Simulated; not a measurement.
**A Cu slab with (111) faces (15 atoms a cell, 5 planes), at the in-plane lattice given**

Level of theory: PBE (plane waves to 420 eV, PAW).

Slab: 15 atoms; k 9x9x1, smearing 0.1 eV, dipole-corrected; 6 atoms held, the rest relaxed; no symmetry held; no spin, no spin-orbit, no U.

End structure:

```xyz
15
Lattice="4.4213 0.0000 0.0000 2.2107 3.8290 0.0000 0.0000 0.0000 28.5000" Properties=species:S:1:pos:R:3 pbc="T T T"
Cu     5.1582     1.2763     8.0000
Cu     0.0000     0.0000    10.0842
Cu     1.4701    -0.0044    12.1799
Cu     5.1521     1.2712    14.2757
Cu    -0.0051    -0.0030    16.3612
Cu     2.9476     2.5527     8.0000
Cu     2.2107     1.2763    10.0842
Cu     3.6807     1.2719    12.1799
Cu     2.9414     2.5476    14.2757
Cu     2.2055     1.2734    16.3612
Cu     2.9476     0.0000     8.0000
Cu     4.4213     2.5527    10.0842
Cu     1.4701     2.5483    12.1798
Cu     2.9414    -0.0051    14.2758
Cu     4.4162     2.5497    16.3611
```

```yaml
work_function_of_the_top_face: 4.83 eV
cost: very roughly 17 core-minutes
```
